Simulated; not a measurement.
```xyz
32
Lattice="-5.9414 5.9414 5.9584 5.9414 -5.9414 5.9584 5.9414 5.9414 -5.9584" Properties=species:S:1:pos:R:3 pbc="T T T"
Al     5.9414     2.9707    -2.9792
In     5.9414     0.0000     0.0000
Al     5.9414    -2.9707     2.9792
Al     2.9707     5.9414    -2.9792
In     0.0000     0.0000     0.0000
In     2.9707     2.9707     0.0000
Al     2.9707     0.0000     2.9792
Al     5.9414     2.9707     2.9792
In     2.9707    -2.9707     5.9584
In     0.0000     5.9414     0.0000
Al     0.0000     2.9707     2.9792
Al     2.9707     5.9414     2.9792
In     0.0000     0.0000     5.9584
In     2.9707     2.9707     5.9584
Al    -2.9707     5.9414     2.9792
In    -2.9707     2.9707     5.9584
As     1.4853    -1.4853     4.3373
As     7.4267     1.4853     1.6210
As     1.4853     4.4560    -1.6210
As    -1.4853     1.4853     4.3373
As     1.4853     1.4853     1.6210
As     4.4560     4.4560     1.6210
As     4.4560     1.4853     4.3373
As    -4.4560     4.4560     4.3373
As    -1.4853     4.4560     1.6210
As     1.4853     7.4267     1.6210
As     1.4853     4.4560     4.3373
As     4.4560    -4.4560     4.3373
As     1.4853     1.4853     7.5794
As     4.4560     4.4560    -4.3373
As     4.4560     1.4853    -1.6210
As     4.4560    -1.4853     1.6210
```

The mixing enthalpy is taken against the end members in the zinc blende type, relaxed in the same cell and mesh.

Method: PBE (plane waves to 420 eV, PAW). No spin–orbit coupling; PBE gaps are too small against experiment. Its k-point mesh 3×3×3, Fermi–Dirac width 0.01 eV.

Task: Give the composition and order of this alloy cell, and its volume, bond lengths, mixing enthalpy and gap.

Result: A 32-atom cell of (Al,In)As started in the zinc blende structure, site fractions Al 0.500, In 0.500, short-range order -0.33 among the nearest mixed sites (0 is random, a negative value favours unlike neighbours), space group P-4m2 at the end, an ordered arrangement that its symmetry holds.
The volume per atom comes out as 26.29 Å³. The Al–As bonds (within 1.22 times the sum of covalent radii) is 2.501 Å on average, from 2.501 to 2.501 (32). The As–In bonds (within 1.22 times the sum of covalent radii) is 2.653 Å on average, from 2.653 to 2.653 (32) and the mixing enthalpy per site of the mixed sublattice is 31 meV. The departure of the mean lattice parameter from Vegard's line comes out as -0.2 % and the PBE gap over the mesh and listed points off it comes out as 0.49 eV.
